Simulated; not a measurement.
Take ZrSe$_{2}$ in the CdI2 type structure (space group P-3m1, No. 164; a = 3.735 Å, c = 6.032 Å; layered, stacked along the Cartesian z axis) as the base. Axes: x lies along a and z along c of the hexagonal cell.

The values are results of PBE-D3(BJ), no spin-orbit coupling, not measurements.

Base values:

| Quantity | Result |
|---|---|
| Gap character | absent |

Perturbation: uniaxial strain ε_zz = +1.00 %, all other strain components held at zero, atoms relaxed at fixed cell.

Problem. How does this affect the gap character?

Solution. The gap now counts as indirect, Γ → L, at 0.09 eV. The band edges lie at the same points in the base, but only 0.02 eV apart, which is counted there as no gap. The strain thus widens a tiny separation and doesn't change its character.

Problem. How does this affect the valence-band top at Γ?

Solution. The valence-band top at Γ (three highest levels, from the VBM) amounts to 0.00, -0.04, -0.04 eV (base: 0.00, -0.11, -0.11 eV). The strain brings the single top level and the pair below it closer together.

No phonon test of stability was made. All final runs are without spin polarisation. Gaps under 0.05 eV, about the width of the smearing, are given as zero. A zero or small gap of ZrSe2 can be the functional's error rather than a property of the material.
